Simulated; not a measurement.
An input (PBE, PAW, cutoff 420 eV, without spin-orbit coupling):

Input:
```yaml
crystal:
  lattice:
    - [5.1972540229, 0, 0]
    - [0, 5.1972540229, 0]
    - [2.5986270115, -2.5986270115, 3.7589605735]
  atoms:
    - { symbol: K, position: [0.75, 0.75, 0.5] }
    - { symbol: K, position: [0.25, 0.25, 0.5] }
    - { symbol: S, position: [0, 0, 0] }
basis: { ecutwfc: 420, ecutrho_ratio: 4, xc_grid: 2, fft_grid_basis: typed }
kpoints: { mp_grid: { grid: [8, 8, 8] } }
hamiltonian:
  xc: pbe
  dispersion: none
  pseudopotentials: { kind: paw }
scf: { occupations: { method: fermi_dirac, width: 0.05 } }
relax: { f_tol: 0.005, max_steps: 50, cell: { stress_tol: 0.01, fix: [a, b, gamma] } }
output: { forces: true, stress: true }
checkpoint: { write: state.ck, write_every: 1000 }
```

**Question.** Which symmetry and how many k-points will the program report, and about how many plane waves at Γ?

**Answer.** Space group I4/mmm (ITA 139) with 16 operations, k-points 59 of 512, and 1973 plane waves at Γ.

**Question.** And the final pressure?

**Answer.** 0.40 GPa (compression positive).

The cells carry an imposed strain or load. Stability against distortions was not tested. The cell was made from K₂S in the anti-fluorite structure (space group Fm-3m, No. 225) by this change: biaxial strain −1.50 %, plane normal [001], relaxed out of plane.
